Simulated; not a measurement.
Zr: response to strain

The parent structure is Zr in the hcp (Mg type) structure (space group P6_3/mmc, No. 194; relaxed with 0.1 eV smearing).

```xyz
2
Lattice="3.2443 0.0000 0.0000 -1.6222 2.8097 0.0000 0.0000 0.0000 5.1580" Properties=species:S:1:pos:R:3 pbc="T T T"
Zr     1.6222     0.9366     3.8685
Zr     0.0000     1.8731     1.2895
```

Cartesian axes are those of the cell as printed.

Strains are applied to the cell and any free atomic positions relax; under biaxial strain the out-of-plane vector relaxes too.

Calculations: Kohn–Sham DFT with the r2SCAN functional, run with PAW and 500 eV plane waves, spin-orbit coupling left out.

Candidates:
(a) biaxial strain −2.50 %, plane normal [001], relaxed out of plane
(b) biaxial strain −0.50 %, plane normal [001], relaxed out of plane
(c) biaxial strain −1.50 %, plane normal [001], relaxed out of plane
(d) biaxial strain −3.00 %, plane normal [001], relaxed out of plane

Notes on the quantities. in-plane stress: mean in-plane stress (compression positive).

Task: Order them by in-plane stress, lowest first.

Result: (b) biaxial strain −0.50 %, plane normal [001], relaxed out of plane (+0.9 GPa), (c) biaxial strain −1.50 %, plane normal [001], relaxed out of plane (+2.6 GPa), (a) biaxial strain −2.50 %, plane normal [001], relaxed out of plane (+4.3 GPa), (d) biaxial strain −3.00 %, plane normal [001], relaxed out of plane (+5.1 GPa)

No phonon test of stability was made. All final runs are without spin polarisation.
